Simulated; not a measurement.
The reference is SnTe in the rock salt structure (space group Fm-3m, No. 225; a = 6.409 Å).

Level of theory: DFT with PBE, PAW potentials and a 420 eV plane-wave cutoff, no SOC.

One change was made to it. Results:

```json
[
 {"quantity": "lattice parameter a", "base": "6.409 Å", "after": "6.365 Å"},
 {"quantity": "band gap", "base": "0.05 eV", "after": "zero"}
]
```

### Question
What was done to the base?
(A) pressure 0.9 GPa
(B) pressure −1 GPa
(C) pressure 15 GPa
(D) pressure −2 GPa
(E) pressure 22.5 GPa

### Answer
A, pressure 0.9 GPa. For comparison, the lattice parameter a in the other runs: pressure 15 GPa gives 5.946 Å; pressure −1 GPa gives 6.466 Å; pressure −2 GPa gives 6.530 Å; pressure 22.5 GPa gives 5.813 Å.

With Te present, leaving out spin-orbit coupling can change the band edges. Load acts through the strain it causes; cell and atoms are relaxed under it. Whether these cells are dynamically stable was not tested. No other phases were tried under pressure. The final runs are not spin-polarised. The zero or small gap of SnTe can change with the level of theory.
